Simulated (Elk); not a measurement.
A self-consistent single point of Re (P-3m1, 2 atoms in the cell) with Elk.

Computed with PBE, all-electron FP-LAPW, Elk's shipped species files, APW+lo basis with extra local orbitals (Elk).

```
CELL_PARAMETERS angstrom
      1.37310    -2.37828     0.00000
      1.37310     2.37828     0.00000
      0.00000     0.00000     4.43770
ATOMIC_POSITIONS crystal
  Re 0.33333 0.66667 0.26127
  Re 0.66667 0.33333 0.75000
```

Reference input (self-consistent single point, DFT, PBE, all-electron FP-LAPW, Elk's shipped species files, APW+lo basis with extra local orbitals): xctype = 20; rgkmax = 8; stype = 3; swidth = 0.00367493 Ha; ngridk = 6 6 4; gmaxvr = 16 1/bohr; nxlo = 2; lorbcnd = true; rmtscf = 0.85; lmaxi = 2. This run's input differs from it in these lines:

```diff
@@ -30,2 +30,8 @@
 
+epspot
+  3.7e-16
+
+epsengy
+  3.7e-14
+
 scale
```

Output (repeated stretches shortened):

```
│ Self-consistent loop started │
│ Loop number : 1 │
 total energy                :     -33441.6056097
│ Loop number : 2 │
 total energy                :     -33441.9716515
RMS change in Kohn-Sham potential (target) :   0.1550826434     (  0.3700000000E-15)
Absolute change in total energy (target)   :   0.3660417272     (  0.3700000000E-13)
│ Loop number : 3 │
 total energy                :     -33442.1548113
RMS change in Kohn-Sham potential (target) :   0.1505622662     (  0.3700000000E-15)
Absolute change in total energy (target)   :   0.2746703102     (  0.3700000000E-13)
│ Loop number : 4 │
   [... lines left out ...]
Absolute change in total energy (target)   :   0.6037953426E-06 (  0.3700000000E-13)
│ Loop number : 198 │
 total energy                :     -33436.2900809
RMS change in Kohn-Sham potential (target) :   0.6703208136E-08 (  0.3700000000E-15)
Absolute change in total energy (target)   :   0.1504813554E-06 (  0.3700000000E-13)
│ Loop number : 199 │
 total energy                :     -33436.2900807
RMS change in Kohn-Sham potential (target) :   0.8129818466E-08 (  0.3700000000E-15)
Absolute change in total energy (target)   :   0.2069427865E-06 (  0.3700000000E-13)
│ Loop number : 200 │
Reached self-consistent loops maximum

Energies :
 Fermi                       :     0.601199455629
 total energy                :     -33436.2900810

Density of states at Fermi energy :    38.37748954
 (states/Hartree/unit cell)

Estimated indirect band gap :   0.4308547972E-02
 from k-point     24 to k-point      7
Estimated direct band gap   :   0.9233597567E-02
 at k-point     22

Charges :
 core                        :    92.00000000
 valence                     :    58.00000000
 interstitial                :    4.348061821
 muffin-tins (core leakage)
  species :    1 (Re)
   atom    1                 :    72.82596909     (  0.1442743191E-05)
   atom    2                 :    72.82596909     (  0.1442743191E-05)
 total in muffin-tins        :    145.6519382
 total calculated charge     :    149.9948436
 total charge                :    150.0000000
 error                       :   0.5156439946E-02

│ Self-consistent loop stopped │
```

The run ended unconverged after 200 iterations, because the targets lie below the rounding noise of double precision. The total energy had long settled. Re is a metal: the estimated band gaps in the log only reflect the coarse k-mesh.

The starting cell has typed, rounded lattice constants, without a prior relaxation at this level. Its lattice was rescaled by up to half a per cent. One atom was moved a little off its site on purpose. Spin-orbit coupling is off. Values depend on the basis (sphere radii, cutoffs, local orbitals), which need not be converged.

Cost on one core of a shared machine: roughly 4 min.
